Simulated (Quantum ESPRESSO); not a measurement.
Worked example: self-consistent single point of AlCr2C (P6_3/mmc, 8 atoms in the cell) in Quantum ESPRESSO

Level of theory: PBE, SSSP 1.1.2 efficiency (PBE) pseudopotentials (plane waves; Quantum ESPRESSO 7.5).

This input was run:

```fortran
&CONTROL
 calculation = 'scf'
 prefix = 'pwscf'
 outdir = './tmp'
 pseudo_dir = './'
 tprnfor = .true.
 tstress = .true.
/
&SYSTEM
 ibrav = 0
 nat = 8
 ntyp = 3
 ecutwfc = 50
 ecutrho = 400
 occupations = 'smearing'
 smearing = 'fermi-dirac'
 degauss = 0.0099958
/
&ELECTRONS
 conv_thr = 1.0d-9
 mixing_beta = 0.4
/
ATOMIC_SPECIES
Al    26.9815  Al.pbe-n-kjpaw_psl.1.0.0.UPF
Cr    51.9961  cr_pbe_v1.5.uspp.F.UPF
C     12.0110  C.pbe-n-kjpaw_psl.1.0.0.UPF
CELL_PARAMETERS {angstrom}
   2.7827236099     0.0000000000     0.0000000000
  -1.3913618049     2.4099093379     0.0000000000
   0.0000000000     0.0000000000    12.4123490000
ATOMIC_POSITIONS {alat}
Al    0.5000000000    0.2886751346    1.1151259288
Al    0.0000000000    0.5773502692    3.3453777863
Cr    0.0000000000    0.5773502692    1.8508414116
Cr    0.5000000000    0.2886751346    2.6096623036
Cr    0.5000000000    0.2886751346    4.0810932691
Cr    0.0000000000    0.5773502692    0.3794104460
C     0.0000000000    0.0000000000    2.2302518576
C     0.0000000000    0.0000000000    0.0000000000
K_POINTS {automatic}
9 9 2  0 0 0
```

Output, abridged:

```
     file Al.pbe-n-kjpaw_psl.1.0.0.UPF: wavefunction(s)  3S 3P renormalized
     file C.pbe-n-kjpaw_psl.1.0.0.UPF: wavefunction(s)  2S 2P renormalized
     Message from routine setup:
     using ibrav=0 with symmetry is DISCOURAGED, use correct ibrav instead
     G-vector sticks info
     --------------------
     sticks:   dense  smooth     PW     G-vecs:    dense   smooth      PW
     Sum         757     379    121                75809    26859    4727

     bravais-lattice index     =            0
     lattice parameter (alat)  =       5.2586  a.u.
     unit-cell volume          =     561.7219 (a.u.)^3
     number of atoms/cell      =            8
     number of atomic types    =            3
     number of electrons       =        70.00
     number of Kohn-Sham states=           42
     kinetic-energy cutoff     =      50.0000  Ry
     charge density cutoff     =     400.0000  Ry
     scf convergence threshold =      1.0E-09
     mixing beta               =       0.4000
     number of iterations used =            8  plain     mixing
     Exchange-correlation= SLA  PW   PBX  PBC
                           (   1   4   3   4   0   0   0)

     crystal axes: (cart. coord. in units of alat)
               a(1) = (   1.000000   0.000000   0.000000 )
               a(2) = (  -0.500000   0.866025   0.000000 )
               a(3) = (   0.000000   0.000000   4.460504 )

     reciprocal axes: (cart. coord. in units 2 pi/alat)
               b(1) = (  1.000000  0.577350 -0.000000 )
               b(2) = (  0.000000  1.154701  0.000000 )
               b(3) = (  0.000000 -0.000000  0.224190 )

     ./Al.pbe-n-kjpaw_psl.1.0.0.UPF
     Pseudo is Projector augmented-wave + core cor, Zval =  3.0
     Shape of augmentation charge: PSQ
     Using radial grid of 1135 points,  6 beta functions with:
     Q(r) pseudized with 0 coefficients

     ./cr_pbe_v1.5.uspp.F.UPF
     Pseudo is Ultrasoft + core correction, Zval = 14.0
     Using radial grid of  857 points,  6 beta functions with:
     Q(r) pseudized with  8 coefficients,  rinner =    0.950   0.950   0.950
                                                       0.950   0.950

     ./C.pbe-n-kjpaw_psl.1.0.0.UPF
     Pseudo is Projector augmented-wave + core cor, Zval =  4.0
     Shape of augmentation charge: PSQ
     Using radial grid of 1073 points,  4 beta functions with:
     Q(r) pseudized with 0 coefficients

     atomic species   valence    mass     pseudopotential
     Al                3.00    26.98150     Al( 1.00)
     Cr               14.00    51.99610     Cr( 1.00)
     C                 4.00    12.01100     C ( 1.00)

     24 Sym. Ops., with inversion, found (12 have fractional translation)

   Cartesian axes

     site n.     atom                  positions (alat units)
         1        Al     tau(   1) = (   0.5000000   0.2886751   1.1151259  )
         2        Al     tau(   2) = (   0.0000000   0.5773503   3.3453778  )
         3        Cr     tau(   3) = (   0.0000000   0.5773503   1.8508414  )
         4        Cr     tau(   4) = (   0.5000000   0.2886751   2.6096623  )
         5        Cr     tau(   5) = (   0.5000000   0.2886751   4.0810933  )
         6        Cr     tau(   6) = (   0.0000000   0.5773503   0.3794104  )
         7        C      tau(   7) = (   0.0000000   0.0000000   2.2302519  )
         8        C      tau(   8) = (   0.0000000   0.0000000   0.0000000  )

     number of k points=    24  Fermi-Dirac smearing, width (Ry)=  0.0100
                       cart. coord. in units 2pi/alat
        k(    1) = (   0.0000000   0.0000000   0.0000000), wk =   0.0123457
        k(    2) = (   0.0000000   0.0000000  -0.1120950), wk =   0.0123457
        k(    3) = (   0.0000000   0.1283001   0.0000000), wk =   0.0740741
   [... 21 lines left out ...]

     Dense  grid:    75809 G-vectors     FFT dimensions: (  36,  36, 150)

     Smooth grid:    26859 G-vectors     FFT dimensions: (  24,  24, 108)

     Initial potential from superposition of free atoms

     starting charge      65.9953, renormalised to      70.0000

     negative rho (up, down):  3.381E-03 0.000E+00

     Self-consistent Calculation

     iteration #  1     ecut=    50.00 Ry     beta= 0.40
     Davidson diagonalization with overlap
     ethr =  1.00E-02,  avg # of iterations =  3.8

     negative rho (up, down):  6.142E-03 0.000E+00

     total energy              =    -813.04521171 Ry
     estimated scf accuracy    <      13.09915381 Ry

     iteration #  2     ecut=    50.00 Ry     beta= 0.40
     Davidson diagonalization with overlap
     ethr =  1.00E-02,  avg # of iterations =  5.3

     negative rho (up, down):  3.792E-03 0.000E+00

     total energy              =    -814.65946739 Ry
     estimated scf accuracy    <      20.95271180 Ry

     iteration #  3     ecut=    50.00 Ry     beta= 0.40
     Davidson diagonalization with overlap
     ethr =  1.00E-02,  avg # of iterations =  3.8

     negative rho (up, down):  3.717E-03 0.000E+00

     total energy              =    -817.85709590 Ry
     estimated scf accuracy    <       0.78543986 Ry

   [... 11 blocks of this kind left out ...]

     iteration # 15     ecut=    50.00 Ry     beta= 0.40
     Davidson diagonalization with overlap
     ethr =  1.56E-10,  avg # of iterations =  4.6

     negative rho (up, down):  3.574E-03 0.000E+00

     total energy              =    -817.97211758 Ry
     estimated scf accuracy    <       0.00000003 Ry

     iteration # 16     ecut=    50.00 Ry     beta= 0.40
     Davidson diagonalization with overlap
     ethr =  4.96E-11,  avg # of iterations =  3.0

     negative rho (up, down):  3.574E-03 0.000E+00

     End of self-consistent calculation

          k = 0.0000 0.0000 0.0000 (  3287 PWs)   bands (ev):

   -55.9374 -55.9373 -55.8712 -55.8711 -27.4384 -27.4362 -27.1720 -27.1720
   -27.1720 -27.1720 -27.1260 -27.1260 -27.1260 -27.1260 -27.0846 -27.0823
     2.2118   2.3237   6.0509   6.8581   8.3560   9.5337  11.7751  11.7751
    11.7772  11.7772  12.6637  13.4004  14.4235  14.6953  14.8202  14.8202
    14.8368  14.8368  15.7416  15.7416  15.7745  15.7745  16.6112  16.6112
    16.6644  16.6644

          k = 0.0000 0.0000-0.1121 (  3340 PWs)   bands (ev):

   -55.9374 -55.9374 -55.8712 -55.8712 -27.4373 -27.4373 -27.1720 -27.1720
   -27.1720 -27.1720 -27.1260 -27.1260 -27.1260 -27.1260 -27.0834 -27.0834
     2.2659   2.2659   6.3828   6.3828   8.9930   8.9930  11.7761  11.7761
    11.7761  11.7761  13.0341  13.0341  14.5829  14.5829  14.8285  14.8285
    14.8285  14.8285  15.7576  15.7576  15.7576  15.7576  16.6383  16.6383
    16.6383  16.6383

   [... 22 blocks of this kind left out ...]

     the Fermi energy is    15.9665 ev

!    total energy              =    -817.97211759 Ry
     estimated scf accuracy    <          8.0E-10 Ry
     smearing contrib. (-TS)   =      -0.02788452 Ry
     internal energy E=F+TS    =    -817.94423307 Ry

     The total energy is F=E-TS. E is the sum of the following terms:
     one-electron contribution =    -474.77514273 Ry
     hartree contribution      =     273.93085761 Ry
     xc contribution           =    -104.87949051 Ry
     ewald contribution        =    -430.46813025 Ry
     one-center paw contrib.   =     -81.75232719 Ry

     convergence has been achieved in  16 iterations

     negative rho (up, down):  3.574E-03 0.000E+00

     Forces acting on atoms (cartesian axes, Ry/au):

     atom    1 type  1   force =     0.00000000    0.00000000    0.00000000
     atom    2 type  1   force =    -0.00000000   -0.00000000   -0.00000000
     atom    3 type  2   force =     0.00000000   -0.00000000   -0.02167406
     atom    4 type  2   force =    -0.00000000   -0.00000000    0.02167406
     atom    5 type  2   force =     0.00000000    0.00000000   -0.02167406
     atom    6 type  2   force =     0.00000000    0.00000000    0.02167406
     atom    7 type  3   force =    -0.00000000   -0.00000000    0.00000000
     atom    8 type  3   force =     0.00000000   -0.00000000    0.00000000

     Total force =     0.043348     Total SCF correction =     0.000120

     negative rho (up, down):  3.574E-03 0.000E+00
          total   stress  (Ry/bohr**3)                   (kbar)     P=      162.62
   0.00106109  -0.00000000  -0.00000000          156.09       -0.00       -0.00
  -0.00000000   0.00106109  -0.00000000           -0.00      156.09       -0.00
  -0.00000000  -0.00000000   0.00119414           -0.00       -0.00      175.66

   JOB DONE.
```

The run converged in 16 iterations.

The starting cell comes from a database of computed structures (which also holds hypothetical and non-ambient phases and stackings), without a prior relaxation at this level. Its lattice was rescaled by a random factor within 2.5 % of one. Spin polarisation is off. With a pressure of about 16 GPa the cell is away from its equilibrium volume at this level.

Cost on one core of a shared machine: roughly 80 s.
